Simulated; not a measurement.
Consider the formation energy of LiNbO2 (P6₃/mmc) from the elements. Reaction: Nb (bcc) + Li (bcc) + O2 (gas) → LiNbO2 (P6₃/mmc). The sign is products less reactants. The value is per atom of the solid.

LiNbO2 (P6₃/mmc), 8 atoms in the cell; this is a cell whose start was taken from, or built on, an entry of a structure database, and that this text hasn't matched to a measured one; spin state with PBE: run without spin, k-point mesh 18×18×4 on the run's own vectors.
```yaml
crystal:
  lattice:
    - [2.92028, 0.00000, 0.00000]
    - [-1.46014, 2.52904, 0.00000]
    - [0.00000, 0.00000, 10.53139]
  atoms:
    - { symbol: Li, position: [0.00000, 0.00000, 0.00000] }
    - { symbol: Li, position: [0.00000, 0.00000, 0.50000] }
    - { symbol: Nb, position: [0.33333, 0.66667, 0.75000] }
    - { symbol: Nb, position: [0.66667, 0.33333, 0.25000] }
    - { symbol: O, position: [0.33333, 0.66667, 0.12380] }
    - { symbol: O, position: [0.66667, 0.33333, 0.87620] }
    - { symbol: O, position: [0.66667, 0.33333, 0.62380] }
    - { symbol: O, position: [0.33333, 0.66667, 0.37620] }
```

Nb (bcc, Im-3m), 1 atom in the cell; spin state with PBE: run without spin, k-point mesh 26×26×26 on the run's own vectors. Conventional cell: a = 3.312 Å, b = 3.312 Å, c = 3.312 Å, α = 90.00°, β = 90.00°, γ = 90.00°.

Li (bcc, Im-3m), 1 atom in the cell, k-point mesh 24×24×24 on the run's own vectors. Conventional cell: a = b = c = 3.4393 Å, α = β = γ = 90.00°.

An isolated O2 molecule (triplet) in a box of 11 × 11 × 13 Å.

Plane-wave PAW calculations with the program, its default PAW set, cutoff 500 eV. The structures are at rest with PBE; other levels are single points on them. Neutral cells; Fermi-Dirac smearing of at most 0.10 eV in the solids, energies taken to zero width. The lattices are those relaxed with PBE, so at other levels the solids can be strained. A dispersion term (D3(BJ), or D4 for r2SCAN) was computed beside these levels and is taken off wherever the name lacks it. Nuclei at rest; no vibrational terms. The structures are the rest points that the relaxations reached, not proven lowest. No Hubbard U is applied.

Task: Give the value at the level r2SCAN.

Result: -2.61 eV/atom, for Nb (bcc) + Li (bcc) + O2 (gas) → LiNbO2 (P6₃/mmc).
